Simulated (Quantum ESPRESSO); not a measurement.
Habitual settings against a tight run: GaN (P6_3mc, 4 atoms in the cell)

Self-consistent single point.

```
GaN
1.0
    3.18957     0.00000     0.00000
   -1.59478     2.76225     0.00000
    0.00000     0.00000     5.19340
Ga N
2 2
Direct
  0.66667   0.33333   0.49908
  0.33333   0.66667   0.99908
  0.66667   0.33333   0.87592
  0.33333   0.66667   0.37592
```

Level of theory: PBE, GBRV 1.5 ultrasoft (PBE) pseudopotentials (plane waves; Quantum ESPRESSO).

Base settings: ecutwfc = 50 Ry; ecutrho = 250 Ry; occupations = fixed; potentials = {Ga: ga_pbe_v1.4.uspp.F.UPF, N: n_pbe_v1.2.uspp.F.UPF}; K_POINTS = automatic 6 6 4 0 0 0; nbnd = 28; conv_thr = 1e-10 Ry.

Tight run (finer mesh or higher cutoff; not a proven limit): ecutwfc: 50 Ry → 70 Ry; ecutrho: 250 Ry → 350 Ry; conv_thr: 1e-10 Ry → 7.3e-11 Ry; K_POINTS: automatic 6 6 4 0 0 0 → automatic 9 9 6 0 0 0. It gave top of the valence band (on the code's own zero) 10.85 eV; gap on the k-point mesh 1.92 eV; pressure 5.04 GPa; largest force (vector length) 0.007 eV/Å.

Quick runs, as changes from the base:
- A: the base itself
- B: ecutwfc: 50 Ry → 40 Ry; ecutrho: 250 Ry → 200 Ry; occupations: fixed → smearing; nbnd: 28 → default; conv_thr: 1e-10 Ry → 7.3e-05 Ry; K_POINTS: automatic 6 6 4 0 0 0 → automatic 6 6 6 0 0 0; smearing: default → methfessel-paxton; degauss: default → 0.0147 Ry
- C: pseudopotentials: {Ga: ga_pbe_v1.4.uspp.F.UPF, N: n_pbe_v1.2.uspp.F.UPF} → {Ga: ga_lda_v1.4.uspp.F.UPF, N: n_lda_v1.2.uspp.F.UPF}; K_POINTS: automatic 6 6 4 0 0 0 → automatic 4 4 4 1 1 1 [LDA (PZ)]
- D: ecutwfc: 50 Ry → 25 Ry; ecutrho: 250 Ry → 125 Ry; conv_thr: 1e-10 Ry → 7.3e-05 Ry; pseudopotentials: {Ga: ga_pbe_v1.4.uspp.F.UPF, N: n_pbe_v1.2.uspp.F.UPF} → {Ga: ga_lda_v1.4.uspp.F.UPF, N: n_lda_v1.2.uspp.F.UPF}; K_POINTS: automatic 6 6 4 0 0 0 → automatic 2 2 2 1 1 1 [LDA (PZ)]
- E: ecutwfc: 50 Ry → 30 Ry; ecutrho: 250 Ry → 150 Ry; occupations: fixed → smearing; nbnd: 28 → default; pseudopotentials: {Ga: ga_pbe_v1.4.uspp.F.UPF, N: n_pbe_v1.2.uspp.F.UPF} → {Ga: ga_lda_v1.4.uspp.F.UPF, N: n_lda_v1.2.uspp.F.UPF}; K_POINTS: automatic 6 6 4 0 0 0 → automatic 1 1 1 0 0 0; smearing: default → fermi-dirac; degauss: default → 0.019992 Ry [LDA (PZ)]
- F: ecutwfc: 50 Ry → 25 Ry; ecutrho: 250 Ry → 125 Ry; occupations: fixed → smearing; nbnd: 28 → default; K_POINTS: automatic 6 6 4 0 0 0 → automatic 4 4 4 0 0 0; smearing: default → methfessel-paxton; degauss: default → 0.0147 Ry

Energies are extrapolated to zero smearing width, which holds to low order in the width alone (under cold and Methfessel-Paxton smearing the free energy itself is taken).

Dashes: energy of C, D, E, another energy zero; gap of E, left out as unsure on this mesh or at this smearing.

Gaps are read on each run's own mesh, which may miss the band edges.

† marks runs with another functional, U, potentials or spin treatment: their distance from the tight run is not a convergence error alone.

The count of work is k-points × plane waves × bands × iterations; it is no time. 

The starting cell comes from a database of computed structures (which also holds hypothetical and non-ambient phases and stackings), without a prior relaxation at this level. Its lattice was rescaled by a random factor within 2.5 % of one. In the base run, with a pressure of about 5 GPa the cell is away from its equilibrium volume at this level.

```csv
run,energy less tight (meV/atom),pressure less tight (GPa),largest miss in a force vector (eV/Å),gap on the mesh less tight (eV),count of work / tight
A,11.6,0.04,0.000,-0.002,0.26
B,31.4,6.88,0.001,-0.002,0.15
C†,–,-11.04,0.000,1.431,0.15
D†,–,-85.66,0.058,3.165,0.0044
E†,–,12.92,1.754,–,0.0064
F,795.1,-72.89,0.003,-0.053,0.051
```

Among the runs at the tight run's level, the energy misses run from 11.6 to 795.1 meV/atom.

Left out of this page: 1 run of the series outside the window shown, repeating another row's setting, or not comparable.
